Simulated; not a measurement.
Consider the formation energy of BaS (rock salt, Fm-3m) from the elements. Reaction: S (Fddd) + Ba (bcc) → BaS (rock salt). A negative value means that the right-hand side lies lower. The value is per atom of the solid.

BaS (rock salt, Fm-3m), 2 atoms in the cell. Conventional cell: a = 6.3609 Å, b = 6.3609 Å, c = 6.3609 Å, α = 90.00°, β = 90.00°, γ = 90.00°.

Method: PAW, neutral cells at 0 K with nuclei at rest, on structures from PBE+D3(BJ). The program runs with its default PAW set. Other levels take these structures. The lattices are those relaxed with PBE+D3(BJ), so at other levels the solids can be strained, which adds to the spread. Larger cells are relaxed from a start prepared with the learned potential CHGNet, on a coarser mesh till forces fall under 0.03 eV/Å, which some starts already meet. A dispersion term (D3(BJ), or D4 for r2SCAN) was computed beside these levels and is taken off wherever the name lacks it. The runs are scalar-relativistic, without spin-orbit coupling.

Measured enthalpy at 298 K, from tabulated formation enthalpies: -2.38 eV/atom (as tabulated in Zhang and co-workers, 2018, doi:10.1038/s41524-018-0065-z). It holds thermal and zero-point parts that the computed values lack, which would shift all levels alike, taken here as about 0.04 eV/atom at most.

**Question.** Give the error of each level (LDA, PBEsol, r2SCAN) against measurement.

**Answer.** 
```
Level   computed (eV/atom)  computed less measured
------  ------------------  ----------------------
r2SCAN               -2.43                   -0.05
LDA                  -2.20                    0.18
PBEsol               -2.15                    0.23
```

r2SCAN comes closest here; PBEsol misses by 0.23 eV/atom.
